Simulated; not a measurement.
Sb₂Se₃ (model structure, started from the A-La2O3 type, P-3m1, No. 164, 5 atoms in the cell), treated with PBEsol (plane waves, PAW).

Run with plane-wave cutoff 500 eV, 12×12×6 k mesh (along the axes of the cell as run), Fermi–Dirac smearing 0.05 eV, scalar-relativistic PAW data made under PBE.

Cell (relaxed at this level):

```yaml
crystal:
  lattice:
    - [4.00385, 0.00000, 0.00000]
    - [-2.00192, 3.46744, 0.00000]
    - [0.00000, 0.00000, 9.77601]
  atoms:
    - { symbol: Sb, position: [0.33333, 0.66667, 0.19065] }
    - { symbol: Sb, position: [0.66667, 0.33333, 0.80935] }
    - { symbol: Se, position: [0.00000, 0.00000, 0.00000] }
    - { symbol: Se, position: [0.33333, 0.66667, 0.65035] }
    - { symbol: Se, position: [0.66667, 0.33333, 0.34965] }
```

Problem. Predict the band gap.

Solution. 
* **band gap**: 0.03 eV between the band edges found on the k mesh (under three smearing widths, so not firm; between the mesh points the gap may be smaller or closed, so read it as near zero)

Note: the relaxation could raise the start's symmetry but not lower it, so the cell can be a saddle point.

Spin–orbit coupling is not included; with these elements it can move the gap by several tenths of an eV or more.

Static lattice: no zero-point or thermal effects.

A model structure was made by putting elements into a prototype or built by hand; it is no filed structure, need not be a known phase, and can be a saddle point held by its symmetry.

The program is a code for electronic structure.
